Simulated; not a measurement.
The starting structures come from a database of crystals and need not be the phases stable at ambient conditions.

Data:

```
InP
1.0
    4.16811     0.00000     0.00000
   -2.08406     3.60969     0.00000
    0.00000     0.00000     6.83999
In P
2 2
Cartesian
  2.08405   1.20323   3.42136
  0.00000   2.40646   0.00137
  2.08405   1.20323   5.98362
  0.00000   2.40646   2.56363
```

Space group of this cell: P6_3mc, wurtzite. The cell is taken as given.

Level of theory: r2SCAN (plane waves, PAW).

The current runs along the normal of the first two printed vectors; no spin-orbit coupling. Scaled by the factor s: the length along the current (ions clamped). The meshes follow the cell: 12×12×6 and 12×12 across at s = 0.97, 12×12×6 and 12×12 across at s = 1.00, 12×12×4 and 12×12 across at s = 1.03.

```csv
s,mean pressure (GPa),slowest mid-gap decay constant κ (1/Å)
0.97,2.5,?
1.00,0.1,0.073
1.03,-1.7,0.061
```

Question: Take the slope of the slowest mid-gap decay constant κ against ln s from the two given rows, extrapolate to s = 0.97, and say what the run there gives.

Answer: Slope = (0.061 − 0.073) / ln 1.03 = -0.406 1/Å. The line gives 0.073 + (-0.406) × ln 0.97 = 0.085 1/Å. The run gives 0.086 1/Å, which agrees with the line within the rounding of the rows.
